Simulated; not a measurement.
WB (Cmcm, No. 63, 4 atoms in the cell; start mp-1008487): properties by level of theory

```csv
level (code),bulk modulus B0 (GPa),cohesive energy (eV/atom)
LDA,374,9.08
PBEsol,360,8.34
r²SCAN,360,7.44
```

Caveats: the bulk modulus is −V dP/dV from two relaxed cells at ±2 % in volume (LDA, PBEsol, r²SCAN); the relaxation could not lower the start's symmetry, so the cell can be a saddle point above a distorted one (LDA, PBEsol, r²SCAN). The program's density-functional and Hartree–Fock values are scalar-relativistic unless marked +SOC, with PAW data made under PBE.

Unless a cell is named, each level is at its own relaxed cell (LDA 10.09, PBEsol 10.26, r²SCAN 10.35 Å³/atom).

Free atoms are spin-polarised, in the lowest state found; at levels without +SOC their spin–orbit coupling is left out.

The computed numbers hold no vibrational or temperature effects.

A start named mp-… is a Materials Project structure, which need not be a measured phase.

The program is a code for electronic structure.
